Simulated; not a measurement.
# LaB6: point defects

Base system: a 14-atom supercell of LaB6 (space group Pm-3m, No. 221; a = 4.1525 Å) at its relaxed geometry.

One neutral defect a cell, atoms relaxed at fixed cell.

The values are results of an electronic-structure code, r2SCAN, PAW, cutoff 500 eV, spin-orbit coupling left out, not measurements.

| variant | pressure | largest displacement of a host atom from its site in the perfect cell |
|---|---|---|
| perfect supercell | 0.0 GPa | – |
| La interstitial (started 2.08 Å from the nearest host atom), symmetric start | 47.9 GPa | 0.57 Å |
| Ba on a La site | (withheld) | (withheld) |
| B on a La site (antisite; the added B moved far off the site as it relaxed) | 2.9 GPa | 0.40 Å |
| Al on a B site, symmetric start | 19.3 GPa | 0.23 Å |
| Li interstitial (started 1.80 Å from the nearest host atom), symmetric start | 8.4 GPa | 0.35 Å |

Problem. What belongs in the blanks?

Solution. 
- Ba on a La site, pressure: 6.6 GPa
- Ba on a La site, largest displacement of a host atom from its site in the perfect cell: 0.01 Å

In so small a cell the defect repeats every few ångströms: this is an ordered compound, not a dilute defect. Defects with a symmetric start kept the site's symmetry and may sit on a saddle; the others started slightly shaken. All final runs are without spin polarisation. Cells with an odd electron count, run without spin: those with the La interstitial, Ba on a La site and the Li interstitial.
